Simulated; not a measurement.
A working input for Mg6VGa (Amm2, 8 atoms in the cell) (DFT, PBEsol, plane waves, PAW files made with PBE):

Input:
```yaml
crystal:
  lattice:
    - [4.936610, 0.000000, 0.000000]
    - [0.000000, 3.102870, 5.342560]
    - [0.000000, -3.102870, 5.342560]
  atoms:
    - { symbol: Mg, position: [0.000000, 0.339060, 0.828860] }
    - { symbol: Mg, position: [0.000000, 0.828860, 0.339060] }
    - { symbol: Mg, position: [0.000000, 0.334170, 0.334170] }
    - { symbol: Mg, position: [0.500000, 0.154800, 0.671420] }
    - { symbol: Mg, position: [0.500000, 0.671420, 0.154800] }
    - { symbol: Mg, position: [0.500000, 0.167060, 0.167060] }
    - { symbol: V, position: [0.000000, 0.829010, 0.829010], spin: 2.0 }
    - { symbol: Ga, position: [0.500000, 0.675620, 0.675620] }
kpoints:
  mp_grid:
    grid: [5, 4, 4]
    shift: [0.5, 0.5, 0.5]
hamiltonian:
  xc: pbesol
  pseudopotentials:
    paw: { folder: ./paw }
    kind: paw
magnetization:
  spin_polarized: true
scf:
  occupations:
    method: cold
    width: 0.136 eV
output:
  forces: true
  eigenvalues: true
  stress: true
```

The run converged in 14 iterations: free energy E − TS (on the zero of these files) -18099.7537 eV; Fermi level (on the code's own zero) 7.15 eV; pressure -1.35 GPa; largest force (vector length) 0.194 eV/Å; size of the cell's spin moment 2.88 μB. Each of these slips is then made, one at a time:

(1)
```diff
+  max_iter: 2
```

(2)
```diff
-    - { symbol: Mg, position: [0.000000, 0.339060, 0.828860] }
+    - { symbol: mg, position: [0.000000, 0.339060, 0.828860] }
```

Question: What happens in each case?

Answer: 
(1) An iteration limit that is too low. The run ended unconverged after 2 iterations.
```
did not converge after 2 iterations: dr2 = 1.34e1 (threshold 1.00e-7), under the density mixer `msr1`, which `scf.mixing.algorithm: auto` chose by the deck's other keys (type `scf.mixing.algorithm: msr1` to keep it); raise `scf.max_iter`, which need not help a stalled SCF, or adjust the mixing (`scf.mixing`) or, under a smearing, its width (`scf.oc [...]
```

(2) A mistyped element symbol. The program stopped before any SCF iteration.
```
Error: YAML parse error: error: line 7 column 17: `mg` is not an element symbol (H … Og, case-exact)
 --> <input>:7:17
  |
5 |     - [0.000000, -3.102870, 5.342560]
6 |   atoms:
7 |     - { symbol: mg, position: [0.000000, 0.339060, 0.828860] }
  |                 ^ `mg` is not an element symbol (H … Og, case-exact)
8 |     - { symbol: Mg, position [...]
```

The starting cell comes from a database of computed structures (which also holds hypothetical and non-ambient phases and stackings), without a prior relaxation at this level. With one magnetic atom in the cell only a parallel order is possible. The program's pressure includes its estimate of the finite-basis (Pulay) stress.

Left out of this page: 4 runs of the series outside the window shown, repeating another row's setting, or not comparable; 1 run of the series stopped by limits of time or memory.
